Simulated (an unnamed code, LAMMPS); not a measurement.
## Si well of 13 atomic layers along [001] in random Si0.5Ge0.5, interfaces one step of a layer

Cell 16.85 × 16.85 × 55.21 Å, Si494Ge226, 720 atoms. The cell is the same in both calculations and was held fixed: only the atoms moved. In it the classical minimum is under a mean tension of 3.7 GPa, so the comparison says nothing about lattice constants. Prepared with Tersoff's 1989 multicomponent potential (SiCGe.tersoff) run with LAMMPS: minimisation. 

That structure was relaxed on with the unnamed code with PBE, support functions at accuracy medium on the grid of 370 eV. Basis: localised support functions (accuracy medium) on a full density matrix. k-points: zone centre alone; occupations: Fermi-Dirac, 0.010 eV; spin polarisation not allowed. Spin-orbit coupling is left out.

**Question.** What does DFT change in the classical structure?

**Answer.** The energy falls by 0.4 meV an atom over 3 steps; atoms move by 0.013 Å root mean square, 0.03 Å at most.
| quantity | classical minimum | after DFT steps |
|---|---|---|
| 4-fold atoms (%) | 100.0 | 100.0 |
| spread of bond angles (°) | 1.3 | 1.4 |
